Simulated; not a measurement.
Base system: Cu$_{3}$N (space group Pm-3m, No. 221).

```xyz
4
Lattice="3.7649 0.0000 0.0000 0.0000 3.7649 0.0000 0.0000 0.0000 3.7649" Properties=species:S:1:pos:R:3 pbc="T T T"
Cu     1.8825     0.0000     0.0000
Cu     0.0000     1.8825     0.0000
Cu     0.0000     0.0000     1.8825
N      0.0000     0.0000     0.0000
```

Cartesian axes are those of the cell as printed.

Calculations: PBEsol, without spin-orbit coupling.

Strains are applied to the cell and any free atomic positions relax; under biaxial strain the out-of-plane vector relaxes too.

One change was made to it. Results:

```tsv
quantity	base	after
pressure (mean of the normal stresses, compression positive)	0.0 GPa	-1.2 GPa
volume per atom	13.34 Å³	13.47 Å³
energy relative to the base (free energy F)	0 meV/atom	+0.9 meV/atom
valley order (the lowest conduction-band minima on the path, energy above the VBM, named in the base's zone)	M along ⟨110⟩ 0.02 eV; Γ 1.10 eV	M along [110] 0.05 eV; M along [011] 0.05 eV; Γ 1.07 eV
```

Task: Name the change that was made.
A. biaxial strain +2.40 %, plane normal [001], relaxed out of plane
B. biaxial strain +3.00 %, plane normal [001], relaxed out of plane
C. biaxial strain +1.20 %, plane normal [001], relaxed out of plane
D. biaxial strain +0.60 %, plane normal [001], relaxed out of plane

Result: D, biaxial strain +0.60 %, plane normal [001], relaxed out of plane. For comparison, the valley order in the other runs: biaxial strain +3.00 %, plane normal [001], relaxed out of plane gives M along [110] 0.14 eV; M along [011] 0.17 eV; Γ 0.95 eV; X along [001] 1.35 eV; biaxial strain +2.40 %, plane normal [001], relaxed out of plane gives M along [110] 0.12 eV; M along [011] 0.14 eV; Γ 0.98 eV; X along [001] 1.40 eV; biaxial strain +1.20 %, plane normal [001], relaxed out of plane gives M along [110] 0.07 eV; M along [011] 0.08 eV; Γ 1.04 eV; X along [001] 1.52 eV.

The levels and masses belong to the bands next to the band gap. No phonon test of stability was made. All final runs are without spin polarisation.
